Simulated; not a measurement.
Functionals compared on Br on the 1x1 (100) surface of rock-salt TiC (cut with top plane C + Ti), one in a 2x2 cell, started at the site 'top C', in the program (plane waves, PAW). The structure was relaxed with PBE; the other rows are single points on it, each with its references at the same level. Cutoff 420 eV (500 eV for r2SCAN).

Host crystal: rock-salt TiC, a metal or without a clear band gap (PBE).

Set-up: 33 atoms, 6.6 Å thick at the start under the adsorbate (thin: gaps and levels are the slab's own); mesh 5x5x1; 0.1 eV smearing; dipole correction on; 16 atoms held, the rest relaxed; symmetry of the start imposed; no spin, no spin-orbit, no U, no dispersion correction. At the end it is bonded to C + 4 Ti. In PBE this state lies 0.08 eV over the lowest of the starts that converged ('hollow C-C-Ti-Ti'). These notes are the PBE run's. Adsorption energies are against ½ Br2(g). A negative adsorption energy means that the adsorbate is more stable on the surface than in its reference.

```json
[
 {"functional": "PBE", "adsorption energy (eV)": "-0.49", "work function of the top face (eV)": "4.18", "change of the work function (eV)": "-0.27", "rough cost of the single point": "–"},
 {"functional": "RPBE", "adsorption energy (eV)": "(withheld)", "work function of the top face (eV)": "(withheld)", "change of the work function (eV)": "(withheld)", "rough cost of the single point": "very roughly 2.4 core-minutes"},
 {"functional": "r2SCAN", "adsorption energy (eV)": "-0.66", "work function of the top face (eV)": "4.21", "change of the work function (eV)": "-0.30", "rough cost of the single point": "around 5 core-minutes (rough)"}
]
```

Question: Fill in the missing entries.

Answer: 
- RPBE, adsorption energy (eV): -0.26
- RPBE, work function of the top face (eV): 4.07
- RPBE, change of the work function (eV): -0.22

The program is an electronic-structure code.
